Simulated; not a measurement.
Worked example: self-consistent single point of HfSiO4 (I4_1/amd, 12 atoms in the cell) in the unnamed code.

Level of theory: HSE06, PAW files made with PBE (plane waves; the unnamed code).

```
HfSiO4
1.0
   -3.21280     3.21280     2.92409
    3.21280    -3.21280     2.92409
    3.21280     3.21280    -2.92409
Hf Si O
2 2 8
Direct
  0.00000   0.00000   0.00000
  0.75000   0.25000   0.50000
  0.25000   0.75000   0.50000
  0.50000   0.50000   0.00000
  0.13409   0.31920   0.81489
  0.06920   0.75431   0.68511
  0.50431   0.31920   0.18511
  0.06920   0.38409   0.31489
  0.61591   0.93080   0.68511
  0.68080   0.86591   0.18511
  0.24569   0.93080   0.31489
  0.68080   0.49569   0.81489
```

Reference input (self-consistent single point, DFT, HSE06, plane waves, PAW files made with PBE): basis.ecutwfc = 420 eV; kpoints.mp_grid.grid = 3 3 3; kpoints.mp_grid.shift = 0.5 0.5 0.5; hamiltonian.xc = hse06; hamiltonian.pseudopotentials = {kind: paw} (the program's default PAW files); scf.occupations.method = gaussian; scf.occupations.width = 0.05 eV. This run's input differs from it in these lines:

Unnamed-code input:
```diff
@@ -21,3 +21,3 @@
 kpoints:
-  mp_grid: { grid: [3, 3, 3], shift: [0.5, 0.5, 0.5] }
+  mp_grid: { grid: [4, 4, 4] }
 hamiltonian:
```

The program printed (abridged):

```
   [... inner SCF lines left out ...]
SCF 1 stopped early in 6 iterations: F = -37272.568208 eV  dr2 = 2.32e-4
Functional: x = pbe(κ = 0.804, μ = 0.2195149727645171) + 0.25 (exact − pbe) at short range (hse, ω = 0.20786987370883472 Å⁻¹), c = pbe(β = 0.06672455060314922); HSE06 as pw.x's `hse` composes it (authors' and Libxc's form: `xc: wpbeh`)
Exchange kernel: α = 0.2500, screened, ω = 0.2079 Å⁻¹, Wigner–Seitz truncation, v(0) = 1046.0092 eV·Å³, q-mesh 4×4×4, nearest image of the exchange supercell L = 21.61 Å, pair-density grid 24×24×24, without the augmentation charges, whose exchange [...]
   [... lines left out ...]
hybrid outer 2: dexx = +3.429e-6 eV, tail = 2.17e-7 eV, Δε = 6.02e-3 eV (about 2.18e-4 eV left of the loop's levels), ΔF = 2.56e-3 eV/Å (tail 1.10e-3)
Exchange kernel: α = 0.2500, screened, ω = 0.2079 Å⁻¹, Wigner–Seitz truncation, v(0) = 1046.0092 eV·Å³, q-mesh 4×4×4, nearest image of the exchange supercell L = 21.61 Å, pair-density grid 24×24×24, without the augmentation charges, whose exchange [...]
SCF 4 converged in 2 iterations: F = -37273.999394 eV  dr2 = 6.16e-10
hybrid outer 3: dexx = +2.513e-9 eV, tail = 1.73e-9 eV, Δε = 9.98e-5 eV (about 1.64e-5 eV left of the loop's levels), ΔF = 9.54e-5 eV/Å (tail 6.96e-5)
hybrid SCF converged: 3 outer / 14 inner (+6 warm-up), last move |dexx| = 2.51e-9 eV, tail = 1.73e-9 eV
Stability not checked (fock_operator)
Free energy (F): -37273.999394 eV
Frozen-core exchange: fock
Internal energy: -37273.999394 eV  (E = F + TS)
E sigma→0 (E₀):  -37273.999394 eV
Fermi energy:    12.965949 eV
--- Forces (eV/Å), atoms counted from 1 ---
  atom   1  Hf     0.00000000     0.00000000     0.00000000
  atom   2  Hf    -0.00000000     0.00000000     0.00000000
  atom   3  Si     0.00000000     0.00000000     0.00000000
  atom   4  Si    -0.00000000    -0.00000000     0.00000000
   [... lines left out ...]
  atom  12  O     -0.24937680    -0.00000000     0.04993500
--- Stress (GPa, compression-positive) ---
       19.457535       0.000000       0.000000
        0.000000      19.457535       0.000000
        0.000000       0.000000      20.380480
  P = ⅓ Tr σ = 19.7652 GPa (197.652 kbar)
  The stress holds the Pulay correction. Without it, at fixed plane waves, as pw.x and ABINIT print it: P = 19.4158 GPa
```

The run converged, with 20 iterations in all over 4 SCF loops. Against the reference run the free energy is nearly the same (within 1 meV/atom), the pressure stays at 19.77 GPa, the largest force stays at 0.254 eV/Å and the gap on the mesh goes from 7.799 to 7.639 eV.

The starting cell comes from a database of computed structures (which also holds hypothetical and non-ambient phases and stackings), without a prior relaxation at this level. Its lattice was rescaled by a random factor within 2.5 % of one. Spin-orbit coupling is off. The unnamed code's pressure includes its estimate of the finite-basis (Pulay) stress.

Cost on one core of a shared machine: roughly 80 s.
